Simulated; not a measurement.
MgO in the rock salt type, held in plane at the (001) lattices named and relaxed along the normal at PBE; tensile side. The lattices named are all of the rock salt type, also for ZnO and TaN, whose stable phases are hexagonal. Left out are strains over 5 %, unequal in-plane strains and gaps under 0.1 eV.

Level of theory: PBE (plane waves to 420 eV, PAW). Scalar-relativistic, without spin–orbit coupling; PBE gaps are too small against experiment.

| in-plane lattice of | in-plane strain (%) | PBE gap (eV) |
|---|---|---|
| ZnO -1 % | 0.7800 | 4.36 |
| MgO +1 % | 1.000 | 4.32 |
| ZnO | 1.800 | 4.21 |
| TiC | 1.870 | 4.20 |
| MgO +2 % | 2.000 | 4.19 |
| ScN -3 % | 2.880 | withheld |
| MgO +3 % | 3.000 | 4.05 |
| ZnO +2 % | 3.830 | 3.93 |
| TaN | 3.900 | 3.92 |
| ZnO +3 % | 4.850 | 3.79 |

**Question.** Fit y = a + b x to the rows shown by least squares, with x the second column and y the third, and predict the withheld row.

**Answer.** The fit gives a = 4.463 and b = -0.139, with a root-mean-square miss of 0.003 on the rows shown. At x = 2.880 it predicts 4.06; the run gives 4.06, a miss of 0.00.
